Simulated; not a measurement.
Input and output of a self-consistent single point for Al2CdS4 (I-4, 7 atoms in the cell) (unnamed code).

Method: PBEsol, PAW files made with PBE (plane waves; the unnamed code).

The change in words: lattice scaled by 0.98. Reference geometry:
```xyz
7
Lattice="-2.7949 2.7949 5.0861 2.7949 -2.7949 5.0861 2.7949 2.7949 -5.0861" Properties=species:S:1:pos:R:3 pbc="T T T"
Al     0.0000     2.7949     2.5430
Al     0.0000     0.0000     5.0861
Cd     0.0000     0.0000     0.0000
S     -1.2306     1.3155     3.7205
S      1.3155     1.2306     6.4517
S      4.0255     1.4793    -1.3656
S      1.4793     1.5642     1.3656
```

Reference input (self-consistent single point, DFT, PBEsol, plane waves, PAW files made with PBE): basis.ecutwfc = 420 eV; kpoints.mp_grid.grid = 6 6 6; hamiltonian.xc = pbesol; hamiltonian.pseudopotentials = {kind: paw} (the program's default PAW files); scf.occupations.method = fixed. This run's input differs from it in these lines:

```diff
@@ -3,5 +3,5 @@
   lattice:
-    - [-2.794855, 2.794855, 5.086070]
-    - [2.794855, -2.794855, 5.086070]
-    - [2.794855, 2.794855, -5.086070]
+    - [-2.738958, 2.738958, 4.984349]
+    - [2.738958, -2.738958, 4.984349]
+    - [2.738958, 2.738958, -4.984349]
   atoms:
```

Output, abridged:

```
SCF iter   1: F=—  HF=-12780.493939 eV  |F-HF|=—  |Δ(HF+E_count)|=         —  Δρ=4.48e-2  dr2=3.05e0  ethr=3.10e-3  ⟨swp⟩=6.0  Hψ=5184  notcnv=0  defer=114
all-band conjugate gradients solve this SCF's bands
preconditioner: auto → Resta (q_TF=auto, 2.273 Å⁻¹)
SCF iter   2: F=—  HF=-12779.594451 eV  |F-HF|=—  |Δ(HF+E_count)|=   8.99e-1  Δρ=1.95e-2  dr2=5.59e-1  ethr=3.10e-3  ⟨swp⟩=2.8  Hψ=2411  notcnv=0  defer=155
   [... lines left out ...]
SCF iter   5: F=—  HF=-12779.450757 eV  |F-HF|=—  |Δ(HF+E_count)|=   1.51e-3  Δρ=3.87e-4  dr2=2.33e-4  ethr=6.16e-6  ⟨swp⟩=2.0  Hψ=2193  notcnv=0  defer=179
SCF iter   6: F=—  HF=-12779.450979 eV  |F-HF|=—  |Δ(HF+E_count)|=   2.22e-4  Δρ=1.02e-4  dr2=1.95e-5  ethr=4.66e-7  ⟨swp⟩=2.0  Hψ=1759  notcnv=0  defer=179
SCF iter   7: F=—  HF=-12779.451074 eV  |F-HF|=—  |Δ(HF+E_count)|=   9.52e-5  Δρ=1.72e-5  dr2=4.45e-7  ethr=3.91e-8  ⟨swp⟩=2.0  Hψ=1819  notcnv=0  defer=140
SCF iter   8: F=-12779.451074 eV  HF=-12779.451074 eV  |F-HF|=1.64e-8  |Δ(HF+E_count)|=   5.26e-7  Δρ=2.97e-6  dr2=1.73e-8  ethr=2.00e-10  ⟨swp⟩=15.6  Hψ=7465  notcnv=0
SCF 1 converged in 8 iterations: F = -12779.451074 eV  dr2 = 1.73e-8
Free energy (F): -12779.451074 eV
Internal energy: -12779.451074 eV  (E = F + TS)
E sigma→0 (E₀):  -12779.451074 eV
Fermi energy:    4.856409 eV
--- Forces (eV/Å), atoms counted from 1 ---
  atom   1  Al     0.00000000    -0.00000000    -0.00000000
  atom   2  Al     0.00000000     0.00000000    -0.00000000
  atom   3  Cd     0.00000000    -0.00000000    -0.00000000
  atom   4  S     -0.54026100    -0.15252967    -0.15692513
  atom   5  S     -0.15252967     0.54026100     0.15692513
  atom   6  S      0.54026100     0.15252967    -0.15692513
  atom   7  S      0.15252967    -0.54026100     0.15692513
--- Stress (GPa, compression-positive) ---
        4.289134      -0.000000      -0.000000
        0.000000       4.289134       0.000000
       -0.000000       0.000000       4.029259
  P = ⅓ Tr σ = 4.2025 GPa (42.025 kbar)
  The stress holds the Pulay correction. Without it, at fixed plane waves, as pw.x and ABINIT print it: P = 4.1818 GPa
```

The run converged in 8 iterations. Against the reference run the free energy goes up by 14.1 meV/atom, the pressure goes from -0.57 to 4.20 GPa, the largest force goes from 0.192 to 0.583 eV/Å and the gap on the mesh goes from 2.696 to 2.990 eV.

The starting cell comes from a database of computed structures (which also holds hypothetical and non-ambient phases and stackings), without a prior relaxation at this level. For this run, on top of that: lattice scaled by 0.98. With a pressure of about 4 GPa the cell is away from its equilibrium volume at this level. The unnamed code's pressure includes its estimate of the finite-basis (Pulay) stress.

Keys are those of the unnamed code.
